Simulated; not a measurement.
Consider YN in the rock salt structure (space group Fm-3m, No. 225; a = 4.8562 Å). Axes: x, y, z lie along the cube axes.

Structures relaxed with PBEsol (PAW; 420 eV plane waves; no spin-orbit coupling).

Base:

Simulated powder pattern, Co Kα, λ = 1.79026 Å (kinematic, ideal powder, no thermal factors, no anomalous dispersion; the 10 strongest lines at most, above 2 %, up to 2θ = 90°):

```tsv
2θ (°)	I/Imax (%)	hkl
37.24	100	(111)
43.27	92	(200)
62.85	59	(220)
75.37	44	(311)
79.37	20	(222)
```

After one change:

Simulated powder pattern, Co Kα, λ = 1.79026 Å (kinematic, ideal powder, no thermal factors, no anomalous dispersion; the 10 strongest lines at most, above 2 %, up to 2θ = 90°):

```
2θ (°)  I/Imax (%)
------  ----------
36.73           85
37.76           79
43.27           50
43.29          100
61.48           17
62.87           64
74.45           25
76.39           23
78.13           17
80.67           16
```

Question: Which change produced these results?
(A) tensor shear ε_xy = +0.29 %
(B) tensor shear ε_xy = +0.57 %
(C) tensor shear ε_xy = +2.00 %
(D) tensor shear ε_xy = +0.86 %

Answer: C, tensor shear ε_xy = +2.00 %. Its volume per atom is 14.31 Å³ against 14.31 Å³, and its space group is Immm (No. 71).

The cells carry an imposed strain or load. Stability against distortions was not tested. All final runs are without spin polarisation.
